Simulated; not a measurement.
ZnTe under load (space group I-4m2), r2SCAN with spin-orbit coupling, rigid bands run with an electronic-structure code. Condition of this run: uniaxial stress zz = 2 GPa (compression positive) (the target of the relaxation). Band gap 1.48 eV, N_c = 9.92e17 cm⁻³ and N_v = 4.30e18 cm⁻³ at 300 K, conductivity masses along y (a = (0.00, 3.12, 2.90) Å; b = (3.12, 0.00, 2.90) Å; c = (3.12, 3.12, 0.00) Å) of 0.118 mₑ (electrons) and 0.460 mₑ (holes). Take k_BT = 0.02585 eV.

Problem. What thermal injection velocity √(2k_BT/πm) limits a ballistic channel along the direction named?

Solution. 1.57e7 cm/s for electrons and 7.93e6 cm/s for holes, a ratio of √(m_h/m_e) = 1.97, for dilute carriers.

Problem. Find the intrinsic carrier density and the intrinsic Fermi level.

Solution. n_i = √(N_c N_v) exp(−E_g/2k_BT) = 2.07e18 × exp(−28.62) = 7.6e5 cm⁻³. The level lies (k_BT/2) ln(N_v/N_c) = 19 meV from mid-gap (positive towards the conduction band). Each 0.1 eV added to the gap lowers n_i by a factor of 6.9.

Rigid bands with the computed gap; masses take one relaxation time for all states.
